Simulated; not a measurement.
Consider TaN in the rock salt structure (space group Fm-3m, No. 225; a = 4.396 Å).

The other end (x = 1) is NbN in the rock salt structure (space group Fm-3m, No. 225): 10.73 Å³/atom, gap zero.

The values are results of r2SCAN/PAW, without spin-orbit coupling, not measurements.

Nb replaces a fraction x of Ta; each row is one arrangement (x, atoms in the cell, starting space group or random), fully relaxed.

One change was made to it. Results:

The deviation of the volume from the linear (Vegard-type) interpolation comes out as +0.1 %; the shortest interatomic distance decreases by 0.027 Å, from 2.198 Å to 2.171 Å.

Question: Which of these changes matches the shifts?
(A) x(Nb) = 0.25, 8 atoms, R-3m
(B) x(Nb) = 0.333, 6 atoms, Immm
(C) x(Nb) = 0.667, 6 atoms, Immm
(D) x(Nb) = 0.5, 8 atoms, C2/m

Answer: A, x(Nb) = 0.25, 8 atoms, R-3m. For comparison, the shortest interatomic distance in the other runs: x(Nb) = 0.5, 8 atoms, C2/m gives 2.067 Å; x(Nb) = 0.667, 6 atoms, Immm gives 2.136 Å; x(Nb) = 0.333, 6 atoms, Immm gives 2.135 Å.

Each cell is one ordered arrangement of few atoms, which overstates ordering effects compared with a random alloy. Stability against distortions was not tested. All final runs are without spin polarisation. This is not the structure that TaN has at room temperature and ambient pressure.
